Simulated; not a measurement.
zinc blende ZnSe, (110) cell, strained to CdS (held in plane at the lattice of CdS): strain +3.37 and +3.36 % in plane, -2.11 % along the normal after relaxing.

```
CELL_PARAMETERS angstrom
      4.19022     0.00000     0.00000
      0.00000     5.92528     0.00000
      0.00000     0.00000     3.96837
ATOMIC_POSITIONS crystal
  Zn 0.00000 0.00352 0.00000
  Se 0.50000 0.24648 0.00000
  Zn 0.50000 0.50352 0.50000
  Se 0.00000 0.74648 0.50000
```

Levels used, each named beside its values: PBE (plane waves to 420 eV, PAW); PBE with spin-orbit coupling (plane waves to 420 eV, PAW); HSE06 (plane waves to 420 eV, PAW). Geometries and values that name no level are of the first. Values not marked SOC have no spin–orbit coupling; PBE gaps are too small against experiment. Its k-point mesh 7×5×8, Fermi–Dirac width 0.01 eV. HSE06 ran on meshes of its own (5×4×5); its edges and gaps are taken over the mesh and over extra points off it, mostly where PBE has its edges.

All levels ran on one geometry.

```
level     mesh  gap (eV)  valence edge over the mean potential (eV)  conduction edge (eV)
-------  -----  --------  -----------------------------------------  --------------------
PBE      7×5×8      0.78                                       1.19                  1.97
HSE06    5×4×5      1.84                                       0.57                  2.42
PBE+SOC  7×5×8      0.71                                       1.26                  1.97
```
